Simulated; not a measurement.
## LiCrO2, magnetic orders

Take LiCrO2 (space group R-3m, No. 166; a = 2.9447 Å, c = 14.3920 Å (hexagonal axes); ferromagnetic) as the base.

Each order is relaxed in cell and atoms; arrows give the starting signs on the magnetic atoms.

Method: DFT with PBE, PAW potentials and a 420 eV plane-wave cutoff, no SOC.

Task: Only one of these has no band gap. Which?
A) non-magnetic
B) ↑↓ start, q = (0, 0, 1/2), 8 atoms
C) ↑↓ start, q = (0, 1/2, 1/2), 8 atoms
D) ↑↓ start, q = (1/2, 1/2, 1/2), 8 atoms

Result: A, non-magnetic. Computed: non-magnetic: zero; ↑↓ start, q = (0, 0, 1/2), 8 atoms: 1.56 eV; ↑↓ start, q = (1/2, 1/2, 1/2), 8 atoms: 1.40 eV; ↑↓ start, q = (0, 1/2, 1/2), 8 atoms: 1.49 eV

The magnetic state is the one reached from the starting moments; the real material's order can differ, and small cells can't hold many antiferromagnetic ones. Whether these cells are dynamically stable was not tested. No Hubbard U is applied, and correlation can decide whether such a compound is a metal. A gap here joins edges of opposite spin (a spin-flip gap). Spin-polarised in the final run: base, ↑↓ start, q = (0, 0, 1/2), 8 atoms, ↑↓ start, q = (1/2, 1/2, 1/2), 8 atoms and ↑↓ start, q = (0, 1/2, 1/2), 8 atoms; the other runs are not.
